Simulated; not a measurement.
Start of a relaxation of (AlSb)2/(InP)6 zinc blende (001) superlattice on AlSb:

```
CELL_PARAMETERS angstrom
      4.40354     0.00000     0.00000
      0.00000     4.40354     0.00000
      0.00000     0.00000    23.50474
ATOMIC_POSITIONS crystal
  Al 0.00000 0.00000 0.00000
  Sb 0.50000 0.00000 0.06616
  Al 0.50000 0.50000 0.13231
  Sb 0.00000 0.50000 0.19847
  In 0.00000 0.00000 0.26218
  P  0.50000 0.00000 0.32347
  In 0.50000 0.50000 0.38475
  P  0.00000 0.50000 0.44603
  In 0.00000 0.00000 0.50731
  P  0.50000 0.00000 0.56859
  In 0.50000 0.50000 0.62987
  P  0.00000 0.50000 0.69116
  In 0.00000 0.00000 0.75244
  P  0.50000 0.00000 0.81372
  In 0.50000 0.50000 0.87500
  P  0.00000 0.50000 0.93628
```

All values below come from PBE (plane waves to 420 eV, PAW). Scalar-relativistic, without spin–orbit coupling. Its k-point mesh 6×6×1, Fermi–Dirac width 0.01 eV.

Held fixed: cell quantities a, b, angles; free forces relaxed under 0.02 eV/Å.

Q: What does it relax into, and how much energy is released?

A: The energy falls by 0.421 eV, and the end has space group Pmm2, which the start had and the run cannot lower.

```
CELL_PARAMETERS angstrom
      4.40354     0.00000     0.00000
      0.00000     4.40354     0.00000
      0.00000     0.00000    23.18187
ATOMIC_POSITIONS crystal
  Al 0.00000 0.00000 0.99026
  Sb 0.50000 0.00000 0.05669
  Al 0.50000 0.50000 0.12352
  Sb 0.00000 0.50000 0.18960
  In 0.00000 0.00000 0.26578
  P  0.50000 0.00000 0.32719
  In 0.50000 0.50000 0.38856
  P  0.00000 0.50000 0.44954
  In 0.00000 0.00000 0.51067
  P  0.50000 0.00000 0.57175
  In 0.50000 0.50000 0.63282
  P  0.00000 0.50000 0.69394
  In 0.00000 0.00000 0.75496
  P  0.50000 0.00000 0.81611
  In 0.50000 0.50000 0.87711
  P  0.00000 0.50000 0.93924
```
